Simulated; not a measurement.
```yaml
crystal:
  lattice:
    - [3.54132, 0.00000, 0.00000]
    - [-1.77066, 3.06688, 0.00000]
    - [0.00000, 0.00000, 26.02000]
  atoms:
    - { symbol: S, position: [0.66667, 0.33333, 0.33675] }
    - { symbol: Pt, position: [0.00000, 0.00000, 0.38451] }
    - { symbol: S, position: [0.33333, 0.66667, 0.43212] }
    - { symbol: S, position: [0.33333, 0.66667, 0.56788] }
    - { symbol: Pt, position: [0.00000, 0.00000, 0.61549] }
    - { symbol: S, position: [0.66667, 0.33333, 0.66325] }
```

Levels used, each named beside its values: PBE+D3(BJ) (plane waves to 420 eV, PAW); PBE (plane waves to 420 eV, PAW); r2SCAN (plane waves to 500 eV, PAW); PBE+D3(BJ) with spin-orbit coupling (plane waves to 420 eV, PAW); HSE06 (plane waves to 420 eV, PAW). Geometries and values that name no level are of the first. Values not marked SOC have no spin–orbit coupling; PBE gaps are too small against experiment. Its k-point mesh 9×9×1, Fermi–Dirac width 0.01 eV. HSE06 ran on meshes of its own (9×9×1); its edges and gaps are taken over the mesh and over extra points off it, mostly where PBE has its edges. A dipole correction is on.

### Question
Name the layers and their stacking, and give its binding and gap.

### Answer
2 layers of PtS2, started at antiparallel, no shift (PtS2 octahedral (1T); facing S atop S, which symmetry holds and which is mostly a maximum against sliding).
```
Item                                                                                                                                       Result
--------------------------------------------------------------------------------------------------  ---------------------------------------------
step of the vacuum level across the stack (top less bottom)                                                                               0.00 eV
interaction energy of the frozen layers                                                                                              -16.5 meV/Å²
interaction energy without the D3 term at this geometry                                                                               +3.6 meV/Å²
interaction energy at r2SCAN, without a dispersion term, at this geometry                                                             +1.6 meV/Å²
r2SCAN gap over the mesh and listed points off it                                                                                         1.60 eV
spacing and interaction energy when relaxed at plain PBE (a flat surface, so the spacing is loose)                          4.6 Å and -0.4 meV/Å²
PBE gap over the mesh and listed points off it                                                      1.39 eV, indirect (lowest direct gap 1.50 eV)
valence and conduction edges under the vacuum level of the lower face                                                            6.05 and 4.66 eV
HSE06 gap at the same geometry                                                                                                            2.18 eV
PBE+SOC gap at the same geometry                                                                                                          1.37 eV
```
